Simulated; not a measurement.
Surface energy of the (30-32) surface of hcp Y in its 1x1 cell, outermost plane spacing 0.99 Å in the ideal cut, worked from total energies, which count from the potentials' own zero.

Computed with r2SCAN, at the PBE geometry (plane waves to 500 eV, PAW).

Model: 22-atom slab, 9.9 Å thick at the start (thin: gaps and levels are the slab's own), 10x2x1 mesh, Fermi-Dirac 0.1 eV, dipole correction, single point; on the structure that PBE left under its start's symmetry; no spin, no spin-orbit, no U.

```csv
quantity,value
"slab, Y22",-84904.7652 eV
"bulk cell, Y2, on the slab's in-plane mesh",-7719.4129 eV
area of one face,66.453 Å²
```

**Question.** What surface energy follows, as the mean over the slab's two faces?

**Answer.** the slab holds N = 11 bulk cells, so E(slab) − N·E(bulk) = 8.777 eV. Divided by 2A = 132.91 Å² this is 66.0 meV/Å², and with 1 eV/Å² = 16.02 J/m², γ = 1.06 J/m².
